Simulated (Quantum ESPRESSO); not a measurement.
# Several settings converged on BaGaSnH (P3m1, 4 atoms in the cell)

```xyz
4
Lattice="4.6324 0.0000 0.0000 -2.3162 4.0118 0.0000 0.0000 0.0000 5.4251" Properties=species:S:1:pos:R:3 pbc="T T T"
Ba     0.0000     2.6745     5.4743
Ga     0.0000     0.0000     2.2421
Sn     2.3162     1.3373     2.9336
H      0.0000     0.0000     0.4872
```

Base method: LDA (PZ), GBRV 1.5 ultrasoft (LDA) pseudopotentials (plane waves; Quantum ESPRESSO).

Base settings: ecutwfc = 50 Ry; ecutrho = 250 Ry; occupations = smearing; smearing = fd; degauss = 0.0073499 Ry; K_POINTS = automatic 3 3 2 0 0 0; conv_thr = 1e-10 Ry.

The count of work is k-points × plane waves × bands × iterations; it is no time. Core times come from one kind of shared machine, to one figure; runs under 30 s give none.

**Shifted k-point meshes**

Only quantities that move along the ladder and can be compared are tabulated.

| K_POINTS | free energy less the last step's (meV/atom) | pressure (GPa) | largest difference of a force vector from the last step's (eV/Å) | count of work / last | core time / last (rough) |
|---|---|---|---|---|---|
| automatic 2 2 1 1 1 1 | -212.22 | -5.49 | 0.170 | 0.019 | 0.1 |
| automatic 3 3 2 1 1 1 | -10.66 | -4.90 | 0.068 | 0.056 | 0.2 |
| automatic 4 4 3 1 1 1 | -3.97 | -4.87 | 0.014 | 0.15 | 0.3 |
| automatic 6 6 5 1 1 1 | -0.79 | -4.84 | 0.003 | 0.50 | 0.6 |
| automatic 8 8 6 1 1 1 | 0.00 | -4.84 | 0.000 | 1.0 | 1 |

Coarsest K_POINTS that holds the pressure within 0.2 GPa of the last step, with all finer ones: automatic 3 3 2 1 1 1, at 0.056 of the last step's count of work and about 0.2 of the last step's time; the step before is off by 0.64 GPa.

Coarsest K_POINTS that holds the forces within 0.01 eV/Å of the last step, with all finer ones: automatic 6 6 5 1 1 1; the step before is off by 0.014 eV/Å.

Coarsest K_POINTS that holds the free energy within 5 meV/atom of the last step, with all finer ones: automatic 4 4 3 1 1 1, at 0.15 of the last step's count of work and about 0.3 of the last step's time; the step before is off by 11 meV/atom.

**The k-point mesh at a smearing width of 0.3 eV**

In this ladder: degauss = 0.02205 Ry.

Only quantities that move along the ladder and can be compared are tabulated.

| K_POINTS | free energy less the last step's (meV/atom) | pressure (GPa) | largest difference of a force vector from the last step's (eV/Å) | count of work / last | core time / last (rough) |
|---|---|---|---|---|---|
| automatic 3 3 2 0 0 0 | 53.28 | -4.06 | 0.072 | 0.054 | 0.2 |
| automatic 5 5 4 0 0 0 | 3.86 | -4.52 | 0.020 | 0.15 | 0.3 |
| automatic 8 8 6 0 0 0 | 0.10 | -4.58 | 0.005 | 0.45 | 0.9 |
| automatic 11 11 8 0 0 0 | 0.00 | -4.59 | 0.000 | 1.0 | 1 |

Coarsest K_POINTS that holds the pressure within 0.05 GPa of the last step, with all finer ones: automatic 8 8 6 0 0 0; the step before is off by 0.07 GPa.

Coarsest K_POINTS that holds the forces within 0.01 eV/Å of the last step, with all finer ones: automatic 8 8 6 0 0 0; the step before is off by 0.020 eV/Å.

Coarsest K_POINTS that holds the free energy within 5 meV/atom of the last step, with all finer ones: automatic 5 5 4 0 0 0, at 0.15 of the last step's count of work and about 0.3 of the last step's time; the step before is off by 53 meV/atom.

On the base run: the starting cell comes from a database of computed structures (which also holds hypothetical and non-ambient phases and stackings), without a prior relaxation at this level. Its lattice was rescaled by up to half a per cent. One atom was moved a little off its site on purpose. In the base run, with a pressure of about -4 GPa the cell is away from its equilibrium volume at this level. Without a gap this mesh is coarse (it stands for a supercell whose shortest vector is 11 Å).
